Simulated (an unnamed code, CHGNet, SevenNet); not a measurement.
# Lattice parameter c of GeSb4Te7 (P-3m1, No. 164, 12 atoms in the cell; start mp-29641) at several levels of theory

No measured value is used here.

```csv
level (code),value (Å)
CHGNet 0.3.0,26.281
SevenNet-0,24.721
SevenNet-l3i5,24.489
LDA (unnamed code),23.073
PBE (unnamed code),___
PBEsol (unnamed code),___
PBE-D3(BJ) (unnamed code),23.326
PBE-D4 (unnamed code),23.326
r²SCAN (unnamed code),24.726
r²SCAN-D4 (unnamed code),___
r²SCAN+rVV10 (unnamed code),24.094
```

### Question
Fill in the missing entries.

### Answer

- PBE (unnamed code), value (Å): 24.563
- PBEsol (unnamed code), value (Å): 23.360
- r²SCAN-D4 (unnamed code), value (Å): 24.222

CHGNet 0.3.0: the cell has another shape than the first-principles one, perhaps another minimum in the same group. CHGNet 0.3.0, SevenNet-0, SevenNet-l3i5, LDA, PBE, PBEsol, PBE-D3(BJ), PBE-D4, r²SCAN-D4, r²SCAN+rVV10: the relaxation could not lower the start's symmetry, so the cell can be a saddle point above a distorted one. PBE-D3(BJ), PBE-D4: a distance lies near a switch of the dispersion term, which can move the cell. The PBE-D4 cell is the PBE-D3(BJ) one, left unchanged because the stress on it was already small (under 0.03 GPa), so the equal values don't show that D3(BJ) and D4 agree to the last digit. Cutoffs differ between the levels. The unnamed code's density-functional and Hartree–Fock values are scalar-relativistic unless marked +SOC, with PAW data made under PBE.

Machine-learned potentials (CHGNet 0.3.0, SevenNet-0, SevenNet-l3i5) are trained on DFT data: a solid inside that data is no test of them.

A start named mp-… is a Materials Project structure, which need not be a measured phase.
